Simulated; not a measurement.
**TiAl: response to strain**

Base system: TiAl (space group P4/mmm, No. 123; relaxed with 0.1 eV smearing).

```
CELL_PARAMETERS angstrom
      2.81271     0.00000     0.00000
      0.00000     2.81271     0.00000
      0.00000     0.00000     4.06160
ATOMIC_POSITIONS crystal
  Ti 0.00000 0.00000 0.00000
  Al 0.50000 0.50000 0.50000
```

Cartesian axes are those of the cell as printed.

Strains are applied to the cell and any free atomic positions relax; under biaxial strain the out-of-plane vector relaxes too.

Calculations: r2SCAN (plane waves to 500 eV, PAW, without spin-orbit coupling).

Candidates:
(a) biaxial strain −1.00 %, plane normal [001], relaxed out of plane
(b) biaxial strain −2.00 %, plane normal [001], relaxed out of plane
(c) biaxial strain −0.50 %, plane normal [001], relaxed out of plane

Q: Order them by out-of-plane strain, highest first.

A: (b) biaxial strain −2.00 %, plane normal [001], relaxed out of plane (+1.87 %), (a) biaxial strain −1.00 %, plane normal [001], relaxed out of plane (+0.94 %), (c) biaxial strain −0.50 %, plane normal [001], relaxed out of plane (+0.47 %)

Stability against distortions was not tested. The final runs are not spin-polarised.

The program is a first-principles code.
